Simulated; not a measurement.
Starting structure for Y on a Ga site (middle of the slab) in a 2x2 cell of the 1x1 (10-10) surface of wurtzite GaN (cut with top plane Ga + N).

Host crystal: wurtzite GaN, with a band gap (PBE, scalar-relativistic without spin-orbit coupling).

```yaml
crystal:
  lattice:
    - [6.43695, 0.00000, 0.00000]
    - [0.00000, 10.48619, 0.00000]
    - [0.00000, 0.00000, 28.50000]
  atoms:
    - { symbol: Ga, position: [0.25000, 0.51406, 0.34683] }
    - { symbol: Ga, position: [0.25000, 0.01406, 0.34683] }
    - { symbol: Ga, position: [0.75000, 0.51406, 0.34683] }
    - { symbol: Ga, position: [0.75000, 0.01406, 0.34683] }
    - { symbol: N, position: [0.25000, 0.18665, 0.33765] }
    - { symbol: N, position: [0.25000, 0.68665, 0.33765] }
    - { symbol: N, position: [0.75000, 0.18665, 0.33765] }
    - { symbol: N, position: [0.75000, 0.68665, 0.33765] }
    - { symbol: Ga, position: [0.00000, 0.24634, 0.36591] }
    - { symbol: Ga, position: [0.00000, 0.74634, 0.36591] }
    - { symbol: Ga, position: [0.50000, 0.24634, 0.36591] }
    - { symbol: Ga, position: [0.50000, 0.74634, 0.36591] }
    - { symbol: N, position: [0.00000, 0.43417, 0.36879] }
    - { symbol: N, position: [0.00000, 0.93417, 0.36879] }
    - { symbol: N, position: [0.50000, 0.43417, 0.36879] }
    - { symbol: N, position: [0.50000, 0.93417, 0.36879] }
    - { symbol: Ga, position: [0.00000, 0.50002, 0.43656] }
    - { symbol: Ga, position: [0.00000, 0.00002, 0.43656] }
    - { symbol: Ga, position: [0.50000, 0.50002, 0.43656] }
    - { symbol: Ga, position: [0.50000, 0.00002, 0.43656] }
    - { symbol: N, position: [0.00000, 0.18716, 0.43473] }
    - { symbol: N, position: [0.00000, 0.68716, 0.43473] }
    - { symbol: N, position: [0.50000, 0.18716, 0.43473] }
    - { symbol: N, position: [0.50000, 0.68716, 0.43473] }
    - { symbol: Y, position: [0.25000, 0.24742, 0.46645] }
    - { symbol: Ga, position: [0.25000, 0.74742, 0.46645] }
    - { symbol: Ga, position: [0.75000, 0.24742, 0.46645] }
    - { symbol: Ga, position: [0.75000, 0.74742, 0.46645] }
    - { symbol: N, position: [0.25000, 0.43618, 0.46737] }
    - { symbol: N, position: [0.25000, 0.93618, 0.46737] }
    - { symbol: N, position: [0.75000, 0.43618, 0.46737] }
    - { symbol: N, position: [0.75000, 0.93618, 0.46737] }
    - { symbol: Ga, position: [0.25000, 0.49742, 0.53355] }
    - { symbol: Ga, position: [0.25000, 0.99742, 0.53355] }
    - { symbol: Ga, position: [0.75000, 0.49742, 0.53355] }
    - { symbol: Ga, position: [0.75000, 0.99742, 0.53355] }
    - { symbol: N, position: [0.25000, 0.18618, 0.53263] }
    - { symbol: N, position: [0.25000, 0.68618, 0.53263] }
    - { symbol: N, position: [0.75000, 0.18618, 0.53263] }
    - { symbol: N, position: [0.75000, 0.68618, 0.53263] }
    - { symbol: Ga, position: [0.00000, 0.25002, 0.56344] }
    - { symbol: Ga, position: [0.00000, 0.75002, 0.56344] }
    - { symbol: Ga, position: [0.50000, 0.25002, 0.56344] }
    - { symbol: Ga, position: [0.50000, 0.75002, 0.56344] }
    - { symbol: N, position: [0.00000, 0.43716, 0.56527] }
    - { symbol: N, position: [0.00000, 0.93716, 0.56527] }
    - { symbol: N, position: [0.50000, 0.43716, 0.56527] }
    - { symbol: N, position: [0.50000, 0.93716, 0.56527] }
    - { symbol: Ga, position: [0.00000, 0.49634, 0.63409] }
    - { symbol: Ga, position: [0.00000, 0.99634, 0.63409] }
    - { symbol: Ga, position: [0.50000, 0.49634, 0.63409] }
    - { symbol: Ga, position: [0.50000, 0.99634, 0.63409] }
    - { symbol: N, position: [0.00000, 0.18417, 0.63121] }
    - { symbol: N, position: [0.00000, 0.68417, 0.63121] }
    - { symbol: N, position: [0.50000, 0.18417, 0.63121] }
    - { symbol: N, position: [0.50000, 0.68417, 0.63121] }
    - { symbol: Ga, position: [0.25000, 0.26406, 0.65317] }
    - { symbol: Ga, position: [0.25000, 0.76406, 0.65317] }
    - { symbol: Ga, position: [0.75000, 0.26406, 0.65317] }
    - { symbol: Ga, position: [0.75000, 0.76406, 0.65317] }
    - { symbol: N, position: [0.25000, 0.43665, 0.66235] }
    - { symbol: N, position: [0.25000, 0.93665, 0.66235] }
    - { symbol: N, position: [0.75000, 0.43665, 0.66235] }
    - { symbol: N, position: [0.75000, 0.93665, 0.66235] }
```

Computed with PBE (plane waves to 420 eV, PAW).

Slab: 64 atoms, 9.3 Å thick at the start (thin: gaps and levels are the slab's own); k 3x2x1, smearing 0.01 eV, dipole-corrected; 16 atoms held, the rest relaxed; symmetry of the start imposed; no spin, no spin-orbit, no U. Held atoms (counted from 1): 1, 2, 3, 4, 5, 6, 7, 8, 9, 10, 11, 12, 13, 14, 15, 16.

Task: Which atoms move most when this structure relaxes, how far, and what energy is gained?

Result: the energy falls by 2.24 eV. Moves over a fifth of the largest (Å, atoms counted from 1):

| atom | Δx | Δy | Δz |
|---|---|---|---|
| N37 | 0.00 | -0.09 | 0.36 |
| N29 | 0.00 | 0.21 | 0.04 |
| Ga59 | 0.00 | 0.00 | 0.19 |
| Ga41 | -0.03 | -0.02 | 0.18 |
| Ga43 | 0.03 | -0.02 | 0.18 |
| N53 | -0.03 | -0.01 | 0.18 |
| N55 | 0.03 | -0.01 | 0.18 |
| N21 | -0.11 | -0.07 | -0.06 |
| N23 | 0.11 | -0.07 | -0.06 |
| Ga34 | 0.00 | -0.05 | 0.15 |
| Y25 | 0.00 | -0.02 | 0.14 |
| Ga57 | 0.00 | -0.02 | 0.11 |
| N64 | 0.00 | -0.04 | 0.12 |
| N46 | -0.03 | -0.02 | 0.10 |
| N48 | 0.03 | -0.02 | 0.10 |
| Ga50 | -0.01 | -0.02 | 0.11 |
| Ga52 | 0.01 | -0.02 | 0.11 |
| N30 | 0.00 | 0.05 | 0.07 |
| Ga60 | 0.00 | -0.03 | 0.08 |
| N63 | 0.00 | 0.02 | 0.09 |
| Ga33 | 0.00 | 0.04 | 0.07 |
| N38 | 0.00 | 0.04 | 0.07 |
| N62 | 0.00 | -0.02 | 0.08 |

Path of the relaxation:

| step | E − E_final (eV) |
|---|---|
| 1 | 2.244 |
| 2 | 0.189 |
| 3 | 0.016 |
| 4 | 0.002 |
| 5 | 0.000 |
